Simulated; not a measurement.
## MgB2 under a change: uniaxial strain ε_xx = +3.00 %

Consider MgB2 (space group P6/mmm, No. 191; a = 3.0753 Å, c = 3.5248 Å; relaxed with 0.1 eV smearing). Axes: x lies along a and z along c of the hexagonal cell.

It is then changed as follows: the cell is stretched by 3.00 % along x with no lateral relaxation; the atoms relax in the strained cell.

Level of theory: PBE (plane waves to 420 eV, PAW, without spin-orbit coupling). Γ-centred 22×22×16 mesh, Fermi–Dirac width 0.1 eV.

The energy increases by 11 meV/atom and the band gap remains zero. The stress (xx, yy, zz, yz, xz, xy; compression positive) amounts to (-12.1, -1.3, -0.9, 0.0, 0.0, 0.0) GPa.

Stability against distortions was not tested. All final runs are without spin polarisation.

The program is a first-principles code.
